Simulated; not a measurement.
## MgCO3 (R-3c, No. 167)

These are RPBE (PAW) values and carry that method's errors.

Numerical settings: plane-wave cutoff 520 eV, scalar-relativistic PAW data made under PBE.

Cell (relaxed at this level):

MgCO$_{3}$ has the trigonal space group R-3c, hexagonal axes (No. 167), Pearson symbol hR10. Lattice parameters: a = b = 4.734 Å, c = 15.573 Å, α = β = 90.00°, γ = 120.00°. Mg on 6b sees 6 O at 2.166 Å (octahedral). C on 6a sees 3 O at 1.300 Å (trigonal planar). O on 18e has 1 C at 1.300 Å and 2 Mg at 2.166 Å (trigonal planar). (Neighbours: up to the widest gap in distance over summed covalent radii, below 1.35, at either atom; cation-cation and far metal-metal contacts left out.)
(The calculation used a cell of 10 atoms; values per cell refer to that cell.)

```yaml
volume_per_atom: 10.08 Å³/atom
equilibrium_lattice_constant_a: 4.734 Å
lattice_parameter_c: 15.573 Å
```

Note: the volume lies 8 % above that of the published cell; the bulk modulus comes from volumes at which shape and atoms were relaxed.

The computed numbers hold no vibrational or temperature effects.

Cost on a shared machine: about 20 core-minutes (a rough figure).
